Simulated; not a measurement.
# Step by step: formation energy of SiC (P6₂22) from the elements

We look at the formation energy of SiC (P6₂22) from the elements. Reaction: C (graphite) + Si (diamond) → SiC (P6₂22). The sign is products less reactants. The value is per atom of the solid.

SiC (P6₂22), 6 atoms in the cell; this is a structure built by hand that this text hasn't matched to a measured one. Conventional cell: a = b = 3.0573 Å, c = 7.0183 Å, α = β = 90.00°, γ = 120.00°.

Setting: static, neutral cells (PAW) whose structures rest at the PBE+D3(BJ) level. The program runs with its default PAW set. Other levels take these structures. The lattices are those relaxed with PBE+D3(BJ), so at other levels the solids can be strained, which adds to the spread.

Total energies of the cells in eV, at zero smearing width. They compare only within one column; the weights balance every element.

```tsv
cell	atoms	weight	PBE+D3(BJ)	RPBE
SiC (P6₂22)	6	+4/3	-2660.02646	-2670.96122
C (graphite)	4	−1	-1004.33912	-1008.87576
Si (diamond)	2	−2	-1272.24291	-1277.78502
```

PBE+D3(BJ): 4/3 × (-2660.02646) − (-1004.33912) − 2 × (-1272.24291) = 2.123 eV; dividing by 8 atoms gives 0.27 eV/atom.

RPBE: 4/3 × (-2670.96122) − (-1008.87576) − 2 × (-1277.78502) = 3.164 eV; dividing by 8 atoms gives 0.40 eV/atom.

What follows from the PBE+D3(BJ) value: A formula unit of SiC has 2 atoms, so it forms with 0.2654 × 2 = 0.531 eV, or 51.2 kJ/mol at 96.485 kJ/mol per eV.
